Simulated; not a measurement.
# Pb: energy against strain

Pb (fcc, Fm-3m, 32.006 Å³/atom at rest, cube axes along x, y and z) under a strain ε along a cube axis (axis z), the other axes held. PBE in a plane-wave DFT program (PAW, default set), 420 eV, 23×23×23 Γ-centred mesh, Fermi-Dirac smearing 0.10 eV; ions are relaxed within the symmetry of each cell.

Here s stands for strain and y for E less E0.

| strain (%) | E less E0 (meV/atom) |
|---|---|
| -3.00 | ? |
| -1.50 | 0.96 |
| -1.00 | 0.39 |
| -0.50 | 0.07 |
| 0.00 | 0.00 |
| 0.50 | 0.17 |
| 1.00 | 0.56 |
| 1.50 | 1.17 |

Using a parabola, estimate the missing y at s = -3.00 from the other rows, showing the fit.

Least squares gives y = 0.001 + 0.0764·s + 0.4729·s². Residuals (row less fit): 0.010, -0.007, -0.011, -0.001, 0.013, 0.010, -0.010; standard error 0.012 (degrees of freedom: 4). Twice the quadratic coefficient over the volume, 2 × 0.4729 meV × 10⁴ × 0.1602 / 32.006 Å³, is the elastic constant C11 = 47 ± 0.5 GPa. At the withheld row, y = 0.001 + 0.0764 × (-3.0) + 0.4729 × (-3.0)² = 4.028 meV/atom. The calculation gives 4.32 meV/atom, 0.292 meV/atom above the prediction (6.8 % of the range of y in the table). The row lies outside the fitted rows, so this is an extrapolation. From the scatter of the fitted rows alone, a prediction at this place has a standard error of 0.047 meV/atom, so the miss is 6.2 times that.

One order more, fitted to all 13 runs of the series, follows each within 0.01, so the miss is the next term of a smooth law. In a metal these values are sensitive to mesh and smearing; energies are taken to zero smearing, stresses follow the free energy. Rows are the converged runs of the series near zero and its far end; series whose fitted rows scatter by over a few per cent of the range, as at a crossing or softening among them, aren't shown in this form. Most that stay on the fit to the last digits aren't either.
